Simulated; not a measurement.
Refining one setting for LuMn2Ge2 (I4/mmm, 5 atoms in the cell)

```xyz
5
Lattice="-2.0080 2.0080 5.4255 2.0080 -2.0080 5.4255 2.0080 2.0080 -5.4255" Properties=species:S:1:pos:R:3 pbc="T T T"
Lu     0.0000     0.0000     0.0000
Mn     0.0000     2.0080     2.7127
Mn     2.0080     0.0000     2.7127
Ge     0.0000     0.0000     6.6449
Ge     0.0000     0.0000     4.2060
```
Moments meant for the start (each program seeds them in its own way; μB, in the order of the atoms Lu Mn Mn Ge Ge): 0.0 4.0 4.0 0.0 0.0.

Method: LDA (PW92), PAW files made with PBE (plane waves).

The starting cell comes from a database of computed structures (which also holds hypothetical and non-ambient phases and stackings), without a prior relaxation at this level. The magnetic order is the one reached from the typed start; others were not searched systematically. The program warned that, by what it read of turns of the moments, another magnetic order lies lower. In the base run, with a pressure of about -16 GPa the cell is away from its equilibrium volume at this level. In the base run, forces exceed 1 eV/Å. The program's pressure includes its estimate of the finite-basis (Pulay) stress.

Held fixed: kpoints.mp_grid.grid = 7 7 7; hamiltonian.xc = lda; hamiltonian.pseudopotentials = {kind: paw} (the program's default PAW files); magnetization.spin_polarized = true; scf.occupations.method = fermi_dirac; scf.occupations.width = 0.1 eV.

ΔF is the free energy per atom less that of the last row (840 eV).

The first pressure column holds the program's estimate of the finite-basis (Pulay) stress, which hides part of the cutoff error; the other is without it.

```
basis.ecutwfc  ΔF (meV/atom)  pressure (GPa)  largest force (eV/Å)  size of the net moment (μB/atom)  pressure at a fixed set of plane waves (GPa)  plane waves  iterations
-------------  -------------  --------------  --------------------  --------------------------------  --------------------------------------------  -----------  ----------
170 eV               18314.5           -8.49                 1.454                              0.98                                       -604.68          439          15
210 eV                4884.0          -14.54                 2.093                              0.82                                       -236.60          609          14
250 eV                1055.1          -16.98                 1.715                              0.85                                        -81.78          793          14
295 eV                 162.4          -15.37                 1.365                              0.85                                        -28.34          995          15
335 eV                  27.7          -15.70                 1.381                              0.86                                        -18.13         1201          15
380 eV                   5.2          -15.86                 1.417                              0.86                                        -16.21         1493          15
420 eV                   2.1          -15.91                 1.420                              0.86                                        -16.01         1711          15
485 eV                  0.69          -15.92                 1.421                              0.86                                        -15.95         2067          16
545 eV                  0.45          -15.93                 1.422                              0.86                                        -15.93         2501          15
630 eV                  0.30          -15.93                 1.422                              0.86                                        -15.94         3131          15
735 eV                  0.10          -15.93                 1.422                              0.86                                        -15.94         3975          15
840 eV                  0.00          -15.93                 1.422                              0.86                                        -15.93         4865          15
```

Keys are those of the program.
